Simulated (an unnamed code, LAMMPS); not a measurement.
**Ge lens of 81 atoms, radius 0.95 nm, coherent in Si, 6x6x6 cubic cells at the host's lattice parameter**

Cell 32.82 × 32.82 × 32.82 Å, Si1647Ge81, 1728 atoms. Prepared with Tersoff's 1989 multicomponent potential (SiCGe.tersoff) run with LAMMPS: minimisation. 

That structure was relaxed on with PBE, support functions at accuracy medium on the grid of 370 eV in the unnamed code. Basis: localised support functions (accuracy medium) on a full density matrix. k-points: zone centre alone; occupations: Fermi-Dirac, 0.010 eV; spin polarisation not allowed. Spin-orbit coupling is left out.

Q: What does DFT change in the classical structure?

A: The energy falls by 0.7 meV an atom over 3 steps; atoms move by 0.008 Å root mean square, 0.03 Å at most.
```tsv
quantity	classical minimum	after DFT steps
4-fold atoms (%)	100.0	100.0
spread of bond angles (°)	0.6	0.6
```
